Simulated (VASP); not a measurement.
**BaZrO3: transverse stress against strain**

BaZrO3 (cubic perovskite, Pm-3m, 15.208 Å³/atom and stress up to 0.21 GPa in the relaxed cell, cube axes along x, y and z) under a strain ε along a cube axis (axis z), the other axes held. PBE in VASP (plane waves, PAW), 600 eV, 8×8×8 Γ-centred mesh, Gaussian smearing 0.05 eV; ions are relaxed, or left where forces stay under 0.02 eV/Å, within the symmetry of each cell. Stress is positive for a compressed cell.

Here s stands for strain and y for stress xx.

```csv
strain (%),stress xx (GPa)
-3.00,?
-1.50,1.02
-1.00,0.59
-0.50,0.19
0.00,-0.21
0.50,-0.60
1.00,-0.99
1.50,-1.36
```

The 7 complete rows are fitted with a straight line, y against s. Means: s 0, y -0.194. About the means, the sum of products is -5.5450 and the sum of squares of s is 7.0000; the slope is their ratio. Least squares gives y = -0.194 - 0.7921·s. Residuals (row less fit): 0.026, -0.008, -0.012, -0.016, -0.010, -0.004, 0.022; standard error 0.019 (degrees of freedom: 5). The slope gives the elastic constant C12 = 79.2 ± 0.7 GPa (± standard error of the fit, which holds the terms cut off).

Problem. Estimate the missing y (s = -3.00); what did the run itself give?

Solution. y = -0.194 - 0.7921 × (-3.0) = 2.182 GPa. The calculation gives 2.34 GPa, 0.158 GPa above the prediction (4.3 % of the range of y in the table). The row lies outside the fitted rows, so this is an extrapolation. From the scatter of the fitted rows alone, a prediction at this place has a standard error of 0.029 GPa, so the miss is 5.4 times that.

A polynomial of degree 2 through the 12 other runs of the series gives 2.33 there, so most of the miss is curvature that the fit leaves out. The primitive cell can neither tilt nor turn polar against its symmetry, as such crystals can under strain. Rows are the converged runs of the series near zero and its far end, less any whose ions stayed unrelaxed beside relaxed ones; series whose fitted rows scatter by over a few per cent of the range, as at a crossing or softening among them, aren't shown in this form. Most that stay on the fit to the last digits aren't either.
